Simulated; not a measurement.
# How far to go with the plane-wave cutoff: TiAl (P4mm, 2 atoms in the cell)

```
TiAl
1.0
    2.84415     0.00000     0.00000
    0.00000     2.84415     0.00000
    0.00000     0.00000     4.09035
Ti Al
1 1
Direct
  0.00000   0.00000   0.01222
  0.50000   0.50000   0.50000
```

Computed with PBE (plane waves, PAW).

Base settings: basis.ecutwfc = 420 eV; kpoints.mp_grid.grid = 12 12 8; hamiltonian.xc = pbe; hamiltonian.pseudopotentials = {kind: paw} (the program's default PAW files); scf.occupations.method = gaussian; scf.occupations.width = 0.1 eV.

The second cell is the first with its lattice scaled by 0.98.

The mesh stays at the base's, so the ladder's end is converged at best in this setting alone.

The first pressure column holds the program's estimate of the finite-basis (Pulay) stress, which hides part of the cutoff error; the other is without it.

Only quantities that move along the ladder and can be compared are tabulated.

The count of work is k-points × plane waves × bands × iterations; it is no time. 

The starting cell has typed, rounded lattice constants, without a prior relaxation at this level. Its lattice was rescaled by up to half a per cent. One atom was moved a little off its site on purpose. Spin polarisation is off.

Steps (basis.ecutwfc): 145 eV; 170 eV; 190 eV; 210 eV; 230 eV; 250 eV; 295 eV; 335 eV; 380 eV; 420 eV; 460 eV; 505 eV; 565 eV; 630 eV; 735 eV; 840 eV; 1010 eV.

Task: What is the coarsest basis.ecutwfc that holds the pressure without the Pulay estimate within 1 GPa of the last step, with all finer ones?

Result: 380 eV, at 0.23 of the last step's count of work; the step before is off by 1.8 GPa.

Task: What is the coarsest basis.ecutwfc that holds the forces within 0.01 eV/Å of the last step, with all finer ones?

Result: 335 eV, at 0.20 of the last step's count of work; the step before is off by 0.012 eV/Å.

Task: What is the coarsest basis.ecutwfc that holds the free energy within 5 meV/atom of the last step, with all finer ones?

Result: 380 eV, at 0.23 of the last step's count of work; the step before is off by 18 meV/atom.

```tsv
basis.ecutwfc	free energy less the last step's (meV/atom)	energy of the compressed cell less the first (meV/atom)	pressure (GPa)	pressure without the Pulay estimate (GPa)	largest difference of a force vector from the last step's (eV/Å)	count of work / last
145 eV	13773.63	-90.41	-18.71	-355.12	0.227	0.077
170 eV	7029.19	4.66	-3.63	-218.41	0.077	0.097
190 eV	3943.11	35.32	1.39	-142.53	0.183	0.11
210 eV	2133.53	28.37	2.83	-89.83	0.107	0.11
230 eV	1083.44	35.71	2.19	-54.23	0.009	0.13
250 eV	538.14	14.71	-1.27	-32.44	0.051	0.15
295 eV	96.89	9.16	-2.11	-9.62	0.012	0.15
335 eV	18.01	8.41	-2.05	-3.74	0.004	0.20
380 eV	2.82	8.92	-1.97	-2.20	0.001	0.23
420 eV	1.15	8.95	-1.97	-2.01	0.000	0.28
460 eV	0.72	8.95	-1.97	-1.99	0.000	0.30
505 eV	0.46	8.94	-1.97	-1.98	0.000	0.35
565 eV	0.31	8.93	-1.97	-1.98	0.000	0.42
630 eV	0.22	8.93	-1.97	-1.98	0.000	0.49
735 eV	0.12	8.92	-1.97	-1.98	0.000	0.61
840 eV	0.06	8.91	-1.97	-1.98	0.000	0.76
1010 eV	0.00	8.91	-1.97	-1.98	0.000	1.0
```

The energy difference between the two cells stays within 1 meV/atom of the last step's from 295 eV on, the total only from 460 eV on: much of the error is common to both cells and cancels.

At the lowest cutoff the pressure without the Pulay estimate lies 353 GPa under the last step's, the usual sign of Pulay stress in an incomplete plane-wave basis.

Keys are those of the program.
